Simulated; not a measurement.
LuAlO3: pressure series

Start from LuAlO3 (space group P6_3/mmc, No. 194; a = 3.3661 Å, c = 11.4733 Å; a cell from a computed database, its experimental status unchecked).

Cell and atoms are relaxed at each pressure.

Calculations: PBEsol, scalar-relativistic without spin-orbit coupling.

Notes on the quantities. enthalpy: H = E + PV relative to the base's energy.

```csv
variant,enthalpy,c/a ratio
base,–,3.409
pressure −2 GPa,-0.14 eV/atom,3.405
pressure −1 GPa,-0.07 eV/atom,3.407
pressure 0.3 GPa,+0.02 eV/atom,3.409
pressure 0.7 GPa,+0.05 eV/atom,3.410
pressure 1.5 GPa,+0.10 eV/atom,3.411
pressure 3 GPa,+0.21 eV/atom,3.414
pressure 5 GPa,+0.35 eV/atom,3.417
pressure 7.5 GPa,+0.52 eV/atom,3.420
pressure 10 GPa,+0.69 eV/atom,3.424
```

Load acts through the strain it causes; cell and atoms are relaxed under it. No phonon test of stability was made. No other phases were tried under pressure.
